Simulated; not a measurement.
Starting geometry of a relaxation of a model of amorphous silicon (Si64), as a machine-learned potential (CHGNet) and a short ab initio anneal left it, thermal displacements included (the thermostat lags, so the frame can be far hotter than the set 300 K). It is a model cell: composition and starting density were chosen by hand, and all elements were melted together.

```yaml
crystal:
  lattice:
    - [10.91541, 0.00000, 0.00000]
    - [0.00000, 10.91541, 0.00000]
    - [0.00000, 0.00000, 10.91541]
  atoms:
    - { symbol: Si, position: [0.81856, 0.98137, 0.68861] }
    - { symbol: Si, position: [0.69685, 0.00248, 0.07278] }
    - { symbol: Si, position: [0.29465, 0.26119, 0.40576] }
    - { symbol: Si, position: [0.18600, 0.64685, 0.05515] }
    - { symbol: Si, position: [0.17589, 0.48098, 0.29035] }
    - { symbol: Si, position: [0.93830, 0.34968, 0.71871] }
    - { symbol: Si, position: [0.56747, 0.20656, 0.60962] }
    - { symbol: Si, position: [0.35730, 0.12938, 0.94094] }
    - { symbol: Si, position: [0.67974, 0.22859, 0.94056] }
    - { symbol: Si, position: [0.95805, 0.67965, 0.10917] }
    - { symbol: Si, position: [0.23984, 0.53126, 0.47921] }
    - { symbol: Si, position: [0.70602, 0.75115, 0.27865] }
    - { symbol: Si, position: [0.57990, 0.34353, 0.77831] }
    - { symbol: Si, position: [0.98312, 0.66578, 0.86992] }
    - { symbol: Si, position: [0.00540, 0.38603, 0.22483] }
    - { symbol: Si, position: [0.86557, 0.49426, 0.36566] }
    - { symbol: Si, position: [0.08405, 0.09269, 0.85270] }
    - { symbol: Si, position: [0.00264, 0.90218, 0.01922] }
    - { symbol: Si, position: [0.79381, 0.12649, 0.42560] }
    - { symbol: Si, position: [0.19727, 0.64963, 0.79937] }
    - { symbol: Si, position: [0.29620, 0.87440, 0.62518] }
    - { symbol: Si, position: [0.16650, 0.70696, 0.60470] }
    - { symbol: Si, position: [0.55533, 0.06891, 0.93237] }
    - { symbol: Si, position: [0.58849, 0.66569, 0.61629] }
    - { symbol: Si, position: [0.25645, 0.23647, 0.10715] }
    - { symbol: Si, position: [0.20379, 0.87412, 0.11585] }
    - { symbol: Si, position: [0.14293, 0.04489, 0.63755] }
    - { symbol: Si, position: [0.61722, 0.01884, 0.72645] }
    - { symbol: Si, position: [0.63004, 0.14175, 0.25018] }
    - { symbol: Si, position: [0.82358, 0.31750, 0.51578] }
    - { symbol: Si, position: [0.75731, 0.80425, 0.05916] }
    - { symbol: Si, position: [0.05207, 0.83152, 0.43284] }
    - { symbol: Si, position: [0.48698, 0.83785, 0.70371] }
    - { symbol: Si, position: [0.86201, 0.84172, 0.86750] }
    - { symbol: Si, position: [0.15327, 0.36290, 0.61287] }
    - { symbol: Si, position: [0.39482, 0.92874, 0.43866] }
    - { symbol: Si, position: [0.89665, 0.11329, 0.02881] }
    - { symbol: Si, position: [0.03631, 0.65034, 0.30267] }
    - { symbol: Si, position: [0.37671, 0.53483, 0.96494] }
    - { symbol: Si, position: [0.64040, 0.56170, 0.80312] }
    - { symbol: Si, position: [0.48060, 0.13944, 0.41185] }
    - { symbol: Si, position: [0.84666, 0.50648, 0.83615] }
    - { symbol: Si, position: [0.20727, 0.95035, 0.34708] }
    - { symbol: Si, position: [0.37580, 0.28698, 0.80245] }
    - { symbol: Si, position: [0.92745, 0.18966, 0.24709] }
    - { symbol: Si, position: [0.41112, 0.72262, 0.08907] }
    - { symbol: Si, position: [0.85555, 0.16426, 0.77991] }
    - { symbol: Si, position: [0.07210, 0.29331, 0.00286] }
    - { symbol: Si, position: [0.32028, 0.18517, 0.62102] }
    - { symbol: Si, position: [0.86899, 0.91126, 0.50470] }
    - { symbol: Si, position: [0.69863, 0.54249, 0.18963] }
    - { symbol: Si, position: [0.13895, 0.15233, 0.30118] }
    - { symbol: Si, position: [0.69451, 0.32454, 0.13835] }
    - { symbol: Si, position: [0.87215, 0.46736, 0.07199] }
    - { symbol: Si, position: [0.19994, 0.42114, 0.84651] }
    - { symbol: Si, position: [0.36224, 0.41670, 0.16717] }
    - { symbol: Si, position: [0.45473, 0.57665, 0.45366] }
    - { symbol: Si, position: [0.50092, 0.76114, 0.31797] }
    - { symbol: Si, position: [0.78010, 0.70727, 0.48140] }
    - { symbol: Si, position: [0.63010, 0.63341, 0.02501] }
    - { symbol: Si, position: [0.23768, 0.95234, 0.89426] }
    - { symbol: Si, position: [0.47318, 0.36821, 0.34549] }
    - { symbol: Si, position: [0.37959, 0.79253, 0.88245] }
    - { symbol: Si, position: [0.04849, 0.20161, 0.50530] }
```

The numbers are results of PBE, scalar-relativistic without spin-orbit coupling (plane waves to 420 eV, PAW), not measurements. Sampling: one k-point at (1/4, 1/4, 1/4); Fermi-Dirac width 0.05 eV; no spin polarisation. The cell may change its volume, not its shape.

Cut-offs for bonds: Si-Si 2.72 Å.

**Question.** What does the relaxation do?

**Answer.** The energy falls by 159 meV/atom in 22 steps, and the largest force component goes from 2.54 to 0.018 eV/Å. The run converged. The volume changes by +0.4 %, to 1305.8 Å³ (the energy change holds a step of up to some meV/atom where a fresh plane-wave basis is taken at the new cell). Stress components of up to 1.5 GPa stay. Mean coordination at one set of cut-offs (metal atoms count anions alone where O, N, F or Cl are present): Si 4.03 to 4.19. A later run seeded with moments lost them.

**Question.** Which 12 atoms move most, and how (Å, apart from the cell's own change and a common shift)?

**Answer.** 
```json
[
 {"atom": "Si39", "dx": "-1.09", "dy": "0.20", "dz": "0.93"},
 {"atom": "Si15", "dx": "-0.55", "dy": "-0.16", "dz": "0.96"},
 {"atom": "Si10", "dx": "-0.75", "dy": "-0.69", "dz": "-0.07"},
 {"atom": "Si30", "dx": "0.82", "dy": "-0.53", "dz": "-0.18"},
 {"atom": "Si4", "dx": "-0.86", "dy": "0.39", "dz": "0.26"},
 {"atom": "Si18", "dx": "0.00", "dy": "0.84", "dz": "-0.44"},
 {"atom": "Si54", "dx": "0.54", "dy": "-0.74", "dz": "-0.16"},
 {"atom": "Si16", "dx": "-0.46", "dy": "0.61", "dz": "-0.40"},
 {"atom": "Si3", "dx": "0.74", "dy": "0.24", "dz": "0.25"},
 {"atom": "Si56", "dx": "-0.58", "dy": "0.09", "dz": "0.55"},
 {"atom": "Si62", "dx": "0.25", "dy": "0.66", "dz": "-0.18"},
 {"atom": "Si58", "dx": "-0.57", "dy": "-0.13", "dz": "-0.37"}
]
```
